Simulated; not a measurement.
# Response to strain in ZnTe

Take ZnTe in the zinc blende structure (space group F-43m, No. 216; a = 6.179 Å) as the base. Axes: x, y, z lie along the cube axes.

Strains are applied to the cell and any free atomic positions relax; under biaxial strain the out-of-plane vector relaxes too; under stress the whole cell relaxes.

Levels (PAW): PBE (420 eV, scalar-relativistic without spin-orbit coupling); r2SCAN (500 eV, scalar-relativistic without spin-orbit coupling).

The base cell above is that of PBE; each level relaxes its own structures.

```csv
case,"shift of the gap caused by the change, PBE","shift of the gap caused by the change, r2SCAN"
"biaxial strain +2.56 %, plane normal [001], relaxed out of plane",-0.23 eV,-0.24 eV
"biaxial strain −4.07 %, plane normal [110], relaxed out of plane",-0.02 eV,___
"biaxial strain −4.32 %, plane normal [111], relaxed out of plane",0.00 eV,-0.04 eV
isotropic strain +0.30 %,-0.04 eV,___
isotropic strain +1.36 %,-0.18 eV,-0.20 eV
"strain tensor (xx, yy, zz, yz, xz, xy) = (−0.37, −3.33, +2.78, +0.36, −0.63, −0.27) %",-0.08 eV,___
"uniaxial stress, 3 GPa compression along x",-0.20 eV,___
tensor shear ε_yz = +3.32 %,-0.24 eV,-0.29 eV
tensor shear ε_yz = +2.68 %,-0.18 eV,-0.22 eV
tensor shear ε_xy = −3.02 %,-0.21 eV,-0.26 eV
tensor shear ε_yz = −3.68 %,-0.27 eV,___
```

What belongs in the blanks?


- biaxial strain −4.07 %, plane normal [110], relaxed out of plane, shift of the gap caused by the change, r2SCAN: -0.18 eV
- isotropic strain +0.30 %, shift of the gap caused by the change, r2SCAN: -0.05 eV
- strain tensor (xx, yy, zz, yz, xz, xy) = (−0.37, −3.33, +2.78, +0.36, −0.63, −0.27) %, shift of the gap caused by the change, r2SCAN: -0.08 eV
- uniaxial stress, 3 GPa compression along x, shift of the gap caused by the change, r2SCAN: -0.18 eV
- tensor shear ε_yz = −3.68 %, shift of the gap caused by the change, r2SCAN: -0.33 eV

The two levels differ by at most about 0.16 eV. They disagree on the order of isotropic strain +0.30 % and biaxial strain −4.07 %, plane normal [110], relaxed out of plane and of several more pairs, some of them only 0.02 eV apart.

Spin-orbit coupling, missing from the scalar runs, can matter with Te. Stability under load was not tested beyond the relaxation.
